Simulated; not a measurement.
C on the N site + 1 H in beta Si3N4

The numbers are results of PBE, PAW (plane waves to 420 eV), not measurements. The supercell holds 84 host sites (1×1×3 repeats of a cell of 28 atoms), with a 2×2×2 shifted k-point sampling for the final energies. Sites at the start: the N(1) site; H at the bond centre. Finite-size correction: monopole term and site-potential alignment. Dielectric constants: PBE linear response of the host. Host gap at this level: 4.25 eV. Finite-size and sampling errors can reach tenths of an eV here. Levels are measured in PBE's own, too narrow, gap. Spin–orbit coupling is left out. Each state is the lowest found from its start.

The name describes the start; the neighbours show where the atoms ended.

Charges with a result: +1, 0. Others weren't obtained, and one of them could lie lower, also by skipping a charge.

```
charge         moment (μB)  largest move off a lattice site (Å)  neighbours of the last H atom of the defect at the end (Å)  image correction with alignment (eV)
------  ------------------  -----------------------------------  ----------------------------------------------------------  ------------------------------------
+1*                    1.0                                 0.08                   C 1.11, N 1.78, Si 2.18, Si 2.18, Si 2.18                                     –
0       not spin-polarised                                 0.08                   C 1.10, N 1.79, Si 2.18, Si 2.18, Si 2.18                                  0.00
```

* At this level the carrier isn't localised at the defect: at charge +1 holes occupy the valence band. Such a state is shallow or no state of the defect, and this cell gives it no level.

No other site or start that was run ended lower by more than 0.1 eV.

Flagged in the runs: a doubtful potential alignment, a host whose relaxation on this sampling wasn't shown to rest.
